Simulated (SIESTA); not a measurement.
SIESTA is run on a sheet of HfS2 (3 atoms in the cell), and the run fails. The aim is a self-consistent single point with DFT, GGA PBE, numerical atomic orbitals DZP, PseudoDojo PBE standard norm-conserving potentials (rewritten from UPF to PSML).

Cell that was meant: a = 3.6134 Å, b = 3.6134 Å, c = 16.9379 Å, α = 90.00°, β = 90.00°, γ = 120.00°.

Part of the input:

```

XC.functional                GGA
XC.authors                   PBE
PAO.BasisSize                6-31G
PAO.EnergyShift              0.01 Ry
MeshCutoff                   350 Ry
%block kgrid.MonkhorstPack
```

Output, abridged:

```
reinit: Reading from file input.fdf

reinit: System Name: HfS2
reinit: System Label: HfS2

size_name: Incorrect basis-size option specified, active options are:
  SZ or MINIMAL
  SZP, SZSP, SZ1P, SZP1
  DZ
  DZP, DZSP, DZP1, DZ1P or STANDARD
  DZDP, DZP2, DZ2P
  TZ
  TZP, TZSP, TZP1, TZ1P
  TZDP, TZP2, TZ2P
  TZTP, TZP3, TZ3P

Stopping Program from Node:    0
Stopping Program from Node:    0
```

**Question.** Read the log: what does the program object to, and what is the fix?

**Answer.** The fault is a value that the program does not know. The key takes a closed list of words, and names differ between codes. To fix it, use one of the words that the key accepts. The program stopped before any SCF iteration.

The sound input it was made from differs as follows (other fixes are possible):
```diff
-PAO.BasisSize                6-31G
+PAO.BasisSize                DZP
```

With that input, the run converged in 10 iterations: free energy E − TS -2136.9076 eV; top of the valence band (on the code's own zero) -5.37 eV; gap on the k-point mesh 0.99 eV; pressure averaged over the cell with its vacuum 0.10 GPa; largest force (vector length) 0.259 eV/Å (DFT, GGA PBE, numerical atomic orbitals DZP, PseudoDojo PBE standard norm-conserving potentials (rewritten from UPF to PSML)).

On the sound input: the starting cell was generated: these elements placed on a structure prototype, without a prior relaxation; it need not be a known phase or ordering of this composition. Its atoms were displaced at random. Spin-orbit coupling is off. Values carry the incompleteness of an atom-centred basis.
